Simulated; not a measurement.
Band offset of GaAs/InP (001) on Ge by the potential line-up, from a (001) superlattice of 8 double layers of GaAs and 12 of InP (both in the zinc blende type), in-plane lattice that of Ge; the cell holds Ga8As8In12P12; its two interfaces are unlike, and offsets are their mean. Offsets are the edge of InP less that of GaAs.

Levels used, each named beside its values: PBE (plane waves to 420 eV, PAW); r2SCAN (plane waves to 500 eV, PAW); HSE06 (plane waves to 420 eV, PAW); HSE06 with spin-orbit coupling (plane waves to 420 eV, PAW). Geometries and values that name no level are of the first. Values not marked SOC have no spin–orbit coupling; PBE gaps are too small against experiment. Its k-point mesh 8×8×1, Fermi–Dirac width 0.01 eV. HSE06 ran on meshes of its own (4×4×1, 5×5×4, 5×5×3, 4×4×3); its edges and gaps are taken over the mesh and over extra points off it, mostly where PBE has its edges.

| quantity (eV) | GaAs | InP |
|---|---|---|
| valence edge over the bulk's mean potential (HSE06) | 1.196 | 3.209 |
| conduction edge over the same (HSE06) | 2.136 | 4.460 |

In the superlattice the mean electrostatic potential energy in InP lies -2.196 eV against that in GaAs (PBE).

Q: Work out the offsets.

A: Valence: 3.209 − (1.196) + (-2.196) = -0.183 eV. Conduction: 4.460 − (2.136) + (-2.196) = +0.128 eV.
